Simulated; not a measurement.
Consider the formation energy of ScSi (Cmcm) from the elements. Reaction: Sc (hcp) + Si (diamond) → ScSi (Cmcm). Negative: the products are lower in energy. The value is per atom of the solid.

ScSi (Cmcm), 4 atoms in the cell; this is a cell from a database of computed structures that this text hasn't matched to a measured one, k-point mesh 10×10×10 on the run's own vectors.
```xyz
4
Lattice="0.0000 0.0000 3.6669 -3.9951 0.0000 0.0000 1.9976 -4.9563 0.0000" Properties=species:S:1:pos:R:3 pbc="T T T"
Sc     0.0000    -1.3789     0.9167
Sc    -1.9976    -3.5773     2.7502
Si     0.0000    -4.1510     0.9167
Si    -1.9976    -0.8053     2.7502
```

Sc (hcp, P6₃/mmc), 2 atoms in the cell, k-point mesh 24×24×12 on the run's own vectors. Conventional cell: a = 3.3177 Å, b = 3.3177 Å, c = 5.1849 Å, α = 90.00°, β = 90.00°, γ = 120.00°.

Si (diamond, Fd-3m), 2 atoms in the cell, k-point mesh 10×10×10 on the run's own vectors. Conventional cell: a = 5.470 Å, b = 5.470 Å, c = 5.470 Å, α = 90.00°, β = 90.00°, γ = 90.00°.

Computed with an electronic-structure code (plane waves, PAW), the program's default PAW set, cutoff 420 eV. The structures are at rest with PBE. Neutral cells; Fermi-Dirac smearing of at most 0.10 eV in the solids, energies taken to zero width. A dispersion term (D3(BJ), or D4 for r2SCAN) was computed beside these levels and is taken off wherever the name lacks it. No zero-point or thermal terms.

### Question
Predict the value from PBE.

### Answer
-0.84 eV/atom, for Sc (hcp) + Si (diamond) → ScSi (Cmcm).

The program is an electronic-structure code.
